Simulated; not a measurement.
Convergence series on a (001) slab of CdSe (cut from a parent of space group no. 216; 8 atoms in the cell)

```
CdSe
1.0
    4.34202     0.00000     0.00000
   -4.34202     4.34202     0.00000
    0.00000     0.00000    20.74600
Cd Se
4 4
Cartesian
  0.04097  -0.01743   9.60693
 -2.19561   2.15694   6.53059
 -0.00810  -0.01188  15.73360
 -2.14968   2.17433  12.71159
  0.02509   2.18307   4.99713
  2.16218   0.02973   8.06627
 -0.02212   2.14025  11.15616
  2.14727   0.02905  14.18151
```

Computed with LDA (PW92), harder PAW files (source: dft) made with PBE (plane waves).

The starting cell comes from a database of computed structures (which also holds hypothetical and non-ambient phases and stackings), without a prior relaxation at this level. The slab is cut from that crystal, and its faces are unrelaxed. Its atoms were displaced at random. Spin polarisation is off, though cut faces can carry moments; the slab shows no gap. The two faces of this cut differ, and no dipole correction was used.

Held fixed: kpoints.mp_grid.grid = 6 4 1; hamiltonian.xc = lda; hamiltonian.pseudopotentials = {kind: paw, source: dft}; scf.occupations.method = cold; scf.occupations.width = 0.1 eV.

ΔF is the free energy per atom less that of the last row (1160 eV).

| basis.ecutwfc | ΔF (meV/atom) | largest force (eV/Å) | plane waves | iterations |
|---|---|---|---|---|
| 230 eV | 26688.8 | 1.091 | 3123 | 14 |
| 290 eV | 5416.2 | 0.689 | 4377 | 14 |
| 350 eV | 932.8 | 0.685 | 5855 | 19 |
| 405 eV | 144.9 | 0.676 | 7205 | 18 |
| 465 eV | 13.4 | 0.677 | 8905 | 19 |
| 520 eV | 2.0 | 0.677 | 10497 | 18 |
| 580 eV | 1.40 | 0.677 | 12361 | 19 |
| 665 eV | 1.01 | 0.677 | 15227 | 19 |
| 755 eV | 0.45 | 0.677 | 18425 | 19 |
| 870 eV | 0.13 | 0.677 | 22815 | 19 |
| 1015 eV | 0.04 | 0.677 | 28771 | 19 |
| 1160 eV | 0.00 | 0.677 | 34899 | 19 |

Largest force within 0.01 eV/Å of the last row: from basis.ecutwfc = 350 eV on; the one before it is off by 0.012 eV/Å. The value it settles on is 0.677 eV/Å at this level of theory and with the other settings as held.

Keys are those of the program.
